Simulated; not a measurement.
GaCuSe2 with two functionals, isotropic strain −1.27 %

Base system: GaCuSe$_{2}$ in the chalcopyrite structure (space group I-42d, No. 122; a = 5.6720 Å, c = 11.2632 Å).

(Cell as relaxed with PBE.)

Levels (PAW, earlier PAW set): PBE (420 eV, spin-orbit coupling left out); r2SCAN (500 eV, scalar-relativistic without spin-orbit coupling).

Each level relaxes its own structure.

```
base                         PBE       r2SCAN
-------------------  -----------  -----------
volume per atom         22.65 Å³     21.81 Å³
lattice parameter a  10.719 bohr  10.597 bohr
band gap                    zero      0.57 eV
```

The change: the cell is scaled by 0.9873 in all directions, atoms relaxed at fixed cell.

```tsv
quantity	PBE	r2SCAN
pressure (mean of the normal stresses, compression positive)	2.5 GPa	2.9 GPa
valence-band top at Γ (three highest levels, from the VBM)	0.00, -0.10, -0.10 eV	0.00, -0.11, -0.11 eV
energy relative to the base (free energy F)	+6.5 meV/atom	+7.2 meV/atom
band gap	0.14 eV	0.75 eV
```

PBE's pressure lies 0.4 GPa below r2SCAN's; PBE's energy relative to the base lies 0.8 meV/atom below r2SCAN's; PBE's band gap lies 0.602 eV below r2SCAN's. Neither level is exact; r2SCAN is the comparison here, not a measurement.

No phonon test of stability was made. The final runs are not spin-polarised. The zero or small gap of GaCuSe2 can change with the level of theory.
